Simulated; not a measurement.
Given:

```
YN
1.0
   -0.08765     2.42806     2.42806
    2.34040     0.00000     2.34040
    2.42806     2.42806    -0.08765
Y N
1 1
Direct
  0.50000   0.50000   0.50000
  0.00000   0.00000   0.00000
```

No spin polarisation.

A single point on YN with a change (tensor shear ε_xz = −3.61 %), its geometry relaxed with PBEsol.

Method: r2SCAN, PAW, 500 eV (without spin-orbit coupling). Γ-centred 12×12×12 mesh, Fermi–Dirac width 0.05 eV.

Question: What is the computed band gap?

Answer: 0.32 eV.

Question: Predict the gap character.

Answer: Indirect, Γ → X.

Single points use the geometry relaxed with PBEsol. The cells carry an imposed strain or load. Whether these cells are dynamically stable was not tested. The cell was made from YN in the rock salt structure (space group Fm-3m, No. 225) by this change: tensor shear ε_xz = −3.61 %.
